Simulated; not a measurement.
# (B,Al)N: Al₅B₃N₈

A 16-atom cell of (B,Al)N started in the wurtzite structure, site fractions B 0.375, Al 0.625, short-range order -0.07 in the first shell of the mixed sites (0 is random, a negative value favours unlike neighbours), space group P1 at the end.

The mixing enthalpy is taken against the end members in the wurtzite type (which need not be the stable form of BN), relaxed in the same cell and mesh.

Method: PBE (plane waves to 420 eV, PAW). No spin–orbit coupling; PBE gaps are too small against experiment. Its k-point mesh 3×4×4, Fermi–Dirac width 0.01 eV.

| Property | Result |
|---|---|
| volume per atom | 8.68 Å³ |
| Al–N bonds | 1.889 Å on average, from 1.824 to 1.941 (20) |
| B–N bonds | 1.630 Å on average, from 1.569 to 1.708 (12) |
| mixing enthalpy per site of the mixed sublattice | 388 meV |
| departure of the mean lattice parameter from Vegard's line | under 0.15 %, inside the noise of the relaxations |
| PBE gap over the mesh and listed points off it | 4.42 eV |

```xyz
16
Lattice="5.9631 -0.0001 -0.0014 0.0002 5.0190 -0.0016 -0.0011 -0.0015 4.6385" Properties=species:S:1:pos:R:3 pbc="T T T"
Al    -0.1246     1.6592    -0.0386
B      3.0883     1.6280     0.0062
Al     1.5616     4.1758    -0.0276
B      4.4252     4.2260     0.0054
Al     1.5395     0.8782     2.2833
B      4.4061     0.7888     2.2544
Al     3.0997     3.3041     2.2916
Al    -0.1063     3.3972     2.2957
N     -0.1916     1.5705     1.8690
N      3.1773     1.5676     1.6111
N      1.5148     4.1017     1.8459
N      4.4463     4.3815     1.6012
N      1.6575     1.0197     4.1762
N      4.2816     0.7076     3.9556
N      3.1806     3.2223     4.1843
N     -0.1839     3.5132     4.1718
```
